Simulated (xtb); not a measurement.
xtb 6.7.1, GFN2-xTB: V(NtBu)(OiPr)2(NH2) (CC(C)[O][V]([NH2])(=[N]C(C)(C)C)[O]C(C)C), 40 atoms. The geometry is a generated start, not checked to be a minimum at this level.

```yaml
run_flags: --grad
method: GFN2-xTB
"--acc": 1 (default)
"--etemp (K)": 300 (default)
basis_functions: 91
valence_electrons: 92
```

Charge 0 and multiplicity 1 are set for this test and not shown to be the ground state.

One run each on 1 thread. Values of broydamp tried: 0.02, 0.05, 0.1, 0.2, 0.4 (default), 0.6, 0.8, 1.

Q: Predict the course of the SCC iterations along this series.

A: Fewest SCC iterations: 0.1 with 17. The count rises to 30 at 1. All converge to one solution.

```json
[
 {"broydamp": "0.02", "SCC iterations": "29", "end": "same solution"},
 {"broydamp": "0.05", "SCC iterations": "24", "end": "same solution"},
 {"broydamp": "0.1", "SCC iterations": "17", "end": "same solution"},
 {"broydamp": "0.2", "SCC iterations": "20", "end": "same solution"},
 {"broydamp": "0.4 (default)", "SCC iterations": "20", "end": "same solution"},
 {"broydamp": "0.6", "SCC iterations": "21", "end": "same solution"},
 {"broydamp": "0.8", "SCC iterations": "26", "end": "same solution"},
 {"broydamp": "1", "SCC iterations": "30", "end": "same solution"}
]
```
